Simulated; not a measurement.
Input and output of a self-consistent single point for BaTiO3 (P4mm, 5 atoms in the cell) (unnamed code).

Method of the run: PBE0, PAW files made with PBE (plane waves; the unnamed code).

```xyz
5
Lattice="4.0215 0.0000 0.0000 0.0000 4.0215 0.0000 0.0000 0.0000 4.1347" Properties=species:S:1:pos:R:3 pbc="T T T"
Ba     2.0108     2.0108     2.4086
Ti     0.0000     0.0000     0.4136
O      0.0000     2.0108     0.2655
O      2.0108     0.0000     0.2655
O      0.0000     0.0000     2.2698
```

Reference input (self-consistent single point, DFT, PBE0, plane waves, PAW files made with PBE): basis.ecutwfc = 420 eV; kpoints.mp_grid.grid = 5 5 5; hamiltonian.xc = pbe0; hamiltonian.pseudopotentials = {kind: paw} (the program's default PAW files); scf.occupations.method = gaussian; scf.occupations.width = 0.05 eV. This run's input differs from it in these lines:

Unnamed-code input:
```diff
@@ -13,3 +13,3 @@
 basis:
-  ecutwfc: 420.0
+  ecutwfc: 295.0
 kpoints:
```

Output (repeated stretches shortened):

```
   [... inner SCF lines left out ...]
SCF 1 stopped early in 4 iterations: F = -10158.527039 eV  dr2 = 2.59e-4
Functional: x = 0.75 pbe(κ = 0.804, μ = 0.2195149727645171) + 0.25 exact, c = pbe(β = 0.06672455060314922)
Exchange kernel: α = 0.2500, full range, Wigner–Seitz truncation, v(0) = 14114.2515 eV·Å³, q-mesh 5×5×5, nearest image of the exchange supercell L = 20.11 Å, …
SCF 2 stopped early in 9 iterations: F = -10161.968445 eV  dr2 = 1.21e-5
hybrid outer 1: dexx = +4.058e-2 eV, tail = 1.53e-4 eV
   [... lines left out ...]
hybrid outer 2: dexx = +3.445e-6 eV, tail = 7.38e-8 eV, Δε = 7.00e-3 eV (about 1.81e-4 eV left of the loop's levels), ΔF = 2.77e-2 eV/Å (tail 3.38e-3)
Exchange kernel: α = 0.2500, full range, Wigner–Seitz truncation, v(0) = 14114.2515 eV·Å³, q-mesh 5×5×5, nearest image of the exchange supercell L = 20.11 Å, …
SCF 4 converged in 2 iterations: F = -10161.968684 eV  dr2 = 9.99e-10
hybrid outer 3: dexx = +2.848e-9 eV, tail = 2.22e-9 eV, Δε = 3.81e-4 eV (about 8.08e-5 eV left of the loop's levels), ΔF = 1.90e-4 eV/Å (tail 5.49e-4)
hybrid SCF converged: 3 outer / 17 inner (+4 warm-up), last move |dexx| = 2.85e-9 eV, tail = 2.22e-9 eV
Stability not checked (fock_operator)
Free energy (F): -10161.968684 eV
Frozen-core exchange: fock
Internal energy: -10161.968684 eV  (E = F + TS)
E sigma→0 (E₀):  -10161.968684 eV
Fermi energy:    10.322975 eV
--- Forces (eV/Å), atoms counted from 1 ---
  atom   1  Ba    -0.00000000     0.00000000     0.01202569
  atom   2  Ti     0.00000000     0.00000000     0.70532239
  atom   3  O     -0.00000000     0.00000000     0.05564143
  atom   4  O     -0.00000000     0.00000000     0.05564143
  atom   5  O      0.00000000     0.00000000    -0.82869899
--- Stress (GPa, compression-positive) ---
       -8.110429       0.000000      -0.000000
        0.000000      -8.110429       0.000000
       -0.000000       0.000000      -8.415016
  P = ⅓ Tr σ = -8.2120 GPa (-82.120 kbar)
  The stress holds the Pulay correction. Without it, at fixed plane waves, as pw.x and ABINIT print it: P = -25.4292 GPa
```

The run converged, with 21 iterations in all over 4 SCF loops. 

The starting cell comes from a database of computed structures (which also holds hypothetical and non-ambient phases and stackings), without a prior relaxation at this level. Its lattice was rescaled by a random factor within 2.5 % of one. The unnamed code's pressure includes its estimate of the finite-basis (Pulay) stress. Without the estimate this run gives -25.43 GPa. The cutoff lies below the one recommended for these files.

These values are no reference, since the cutoff is too low for converged forces and stress: at 420 eV the largest force is 0.71 eV/Å instead of 0.83 eV/Å, and the pressure -7.56 GPa instead of -8.21 GPa.

Cost on one core of a shared machine: roughly 40 s.
